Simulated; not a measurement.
Input and output of a self-consistent single point for a (110) slab of ZnSe (cut from a parent of space group no. 216; 16 atoms in the cell).

Level of theory: PBE, PAW files (plane waves).

The change in words: vacuum of 3 angstrom (first run: 16 Å). Reference geometry:
```
ZnSe
1.0
    5.59295     0.00000     0.00000
    0.00000     7.90962     0.00000
    0.00000     0.00000    22.00850
Zn Se
8 8
Direct
  0.00000   0.62500   0.45450
  0.50000   0.37500   0.36350
  0.50000   0.87500   0.36350
  0.00000   0.12500   0.45450
  0.00000   0.12500   0.63650
  0.50000   0.87500   0.54550
  0.50000   0.37500   0.54550
  0.00000   0.62500   0.63650
  0.75000   0.62500   0.36350
  0.25000   0.87500   0.45450
  0.25000   0.37500   0.45450
  0.75000   0.12500   0.36350
  0.75000   0.12500   0.54550
  0.25000   0.37500   0.63650
  0.25000   0.87500   0.63650
  0.75000   0.62500   0.54550
```

Reference input (self-consistent single point, DFT, PBE, plane waves, PAW files): kpoints.mp_grid.grid = 5 3 1; hamiltonian.xc = pbe; hamiltonian.pseudopotentials = {kind: paw} (the program's default PAW files); scf.occupations.method = fermi_dirac; scf.occupations.width = 0.1 eV; efield.axis = 3; efield.dipole_correction = true. This run's input differs from it in these lines:

Input:
```diff
@@ -5,20 +5,20 @@
     - [0.000000, 7.909620, 0.000000]
-    - [0.000000, 0.000000, 22.008500]
+    - [0.000000, 0.000000, 9.008497]
   atoms:
-    - { symbol: Zn, position: [0.000000, 0.625000, 0.454497] }
-    - { symbol: Zn, position: [0.500000, 0.375000, 0.363496] }
-    - { symbol: Zn, position: [0.500000, 0.875000, 0.363496] }
-    - { symbol: Zn, position: [0.000000, 0.125000, 0.454497] }
-    - { symbol: Zn, position: [0.000000, 0.125000, 0.636504] }
-    - { symbol: Zn, position: [0.500000, 0.875000, 0.545503] }
-    - { symbol: Zn, position: [0.500000, 0.375000, 0.545503] }
-    - { symbol: Zn, position: [0.000000, 0.625000, 0.636504] }
-    - { symbol: Se, position: [0.750000, 0.625000, 0.363496] }
-    - { symbol: Se, position: [0.250000, 0.875000, 0.454497] }
-    - { symbol: Se, position: [0.250000, 0.375000, 0.454497] }
-    - { symbol: Se, position: [0.750000, 0.125000, 0.363496] }
-    - { symbol: Se, position: [0.750000, 0.125000, 0.545503] }
-    - { symbol: Se, position: [0.250000, 0.375000, 0.636504] }
-    - { symbol: Se, position: [0.250000, 0.875000, 0.636504] }
-    - { symbol: Se, position: [0.750000, 0.625000, 0.545503] }
+    - { symbol: Zn, position: [0.000000, 0.625000, 0.388832] }
+    - { symbol: Zn, position: [0.500000, 0.375000, 0.166509] }
+    - { symbol: Zn, position: [0.500000, 0.875000, 0.166509] }
+    - { symbol: Zn, position: [0.000000, 0.125000, 0.388832] }
+    - { symbol: Zn, position: [0.000000, 0.125000, 0.833491] }
+    - { symbol: Zn, position: [0.500000, 0.875000, 0.611168] }
+    - { symbol: Zn, position: [0.500000, 0.375000, 0.611168] }
+    - { symbol: Zn, position: [0.000000, 0.625000, 0.833491] }
+    - { symbol: Se, position: [0.750000, 0.625000, 0.166509] }
+    - { symbol: Se, position: [0.250000, 0.875000, 0.388832] }
+    - { symbol: Se, position: [0.250000, 0.375000, 0.388832] }
+    - { symbol: Se, position: [0.750000, 0.125000, 0.166509] }
+    - { symbol: Se, position: [0.750000, 0.125000, 0.611168] }
+    - { symbol: Se, position: [0.250000, 0.375000, 0.833491] }
+    - { symbol: Se, position: [0.250000, 0.875000, 0.833491] }
+    - { symbol: Se, position: [0.750000, 0.625000, 0.611168] }
 kpoints:
```

The program printed (abridged):

```
SCF iter   1: F=—  HF=-70316.389207 eV  |F-HF|=—  |Δ(HF+E_count)|=         —  Δρ=3.82e-2  dr2=9.94e0  ethr=3.10e-3  p=0.000 e·Å  D=1.39e-13 V/Å  ΔV_dip=-0.00 eV  dr2_dipole=9.74e-10  V_vac-E_F(+/−)=-2.96/-2.07 eV  ⟨swp⟩=7.2  Hψ=3457  notcnv=0  defer=11
all-band conjugate gradients solve this SCF's bands
efield: sawtooth ramp at fractional position 0.9500 (placed from the atoms, in the widest stretch of the axis that holds none …
   [... lines left out ...]
WARN: efield: at this solve's end the planar-averaged density reaches 1.58e0 e/Å³ inside the ramp window [0.8390, 0.1610] (bound 1e-5 e/Å³) …
SCF 1 converged in 13 iterations: F = -70313.325154 eV  dr2 = 1.35e-8
Free energy (F): -70313.325154 eV
Internal energy: -70313.322808 eV  (E = F + TS)
E sigma→0 (E₀):  -70313.323981 eV
Entropy (-TS):   -0.002346 eV (-0.147 meV/atom)
Fermi energy:    6.050221 eV
Dipole field:    D = -0.000004 V/Å  (p = -0.000009 e·Å, saw-weighted, corrected)
Work function:   Φ+ = withheld (plateau slope 1.2e1 eV/Å)   Φ− = withheld (plateau slope 1.2e1 eV/Å)
Levels:          The Fermi level and band energies are counted from a zero that moves with the ramp; work functions are not
Vacuum region:   at the solve's end the planar-averaged density reaches 1.58e0 e/Å³ inside the ramp window [0.8390, 0.1610] (bound 1e-5 e/Å³)
--- Forces (eV/Å), atoms counted from 1 ---
  atom   1  Zn    -0.07867273    -0.00000000    -0.04847996
   [... lines left out ...]
  atom  10  Se    -0.21349331    -0.00000000    -0.37389301
  atom  11  Se    -0.21349331    -0.00000000    -0.37389301
  atom  12  Se    -0.14483840    -0.00000000    -1.22589866
  atom  13  Se    -0.21349327    -0.00000000     0.37389514
  atom  14  Se    -0.14483813    -0.00000000     1.22592699
  atom  15  Se    -0.14483813    -0.00000000     1.22592699
  atom  16  Se    -0.21349327    -0.00000000     0.37389514
```

The run converged in 13 iterations. Against the reference run the free energy drops by 42.0 meV/atom, the largest force goes from 1.183 to 1.234 eV/Å and the gap on the mesh goes from 1.167 to 0.913 eV.

The starting cell comes from a database of computed structures (which also holds hypothetical and non-ambient phases and stackings), without a prior relaxation at this level. The slab is cut from that crystal, and its faces are unrelaxed. Its lattice was rescaled in the plane by a random factor within 2.5 % of one. Spin polarisation is off, though cut faces can carry moments; a gap of a slab can lie between surface states. Forces in this geometry exceed 1 eV/Å.

Cost on one core of a shared machine: roughly 30 s.
